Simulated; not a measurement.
**A computed series for Mg2Ge: element substitutions**

The parent structure is Mg2Ge in the anti-fluorite structure (space group Fm-3m, No. 225).

```
CELL_PARAMETERS angstrom
      0.00000     3.21062     3.21062
      3.21062     0.00000     3.21062
      3.21062     3.21062     0.00000
ATOMIC_POSITIONS crystal
  Ge 0.00000 0.00000 0.00000
  Mg 0.25000 0.25000 0.25000
  Mg 0.75000 0.75000 0.75000
```

Each row replaces one element on all its sites; cell and atoms are relaxed.

Method: PBE (plane waves to 420 eV, PAW, scalar-relativistic without spin-orbit coupling).

| variant | band gap | density | shortest interatomic distance |
|---|---|---|---|
| base | 0.17 eV | 3.04 g/cm³ | 2.780 Å |
| Ge → C | 0.74 eV | (withheld) | 2.364 Å |
| Ge → As | zero | 2.98 g/cm³ | 2.818 Å |
| Mg → Si | zero | 3.72 g/cm³ | (withheld) |

### Question
Complete the table.

### Answer

- Ge → C, density: 2.47 g/cm³
- Mg → Si, shortest interatomic distance: 2.652 Å

Whether these cells are dynamically stable was not tested. Anti-fluorite Mg2C is a known phase, made under high pressure. As relaxed here, Mg2As and Si2Ge are hypothetical phases, not in the database extracts checked. The final runs are not spin-polarised. An odd electron count without spin: Mg2As. The zero or small gap of Mg2Ge can change with the level of theory.

The program is a quantum-chemistry and plane-wave code.
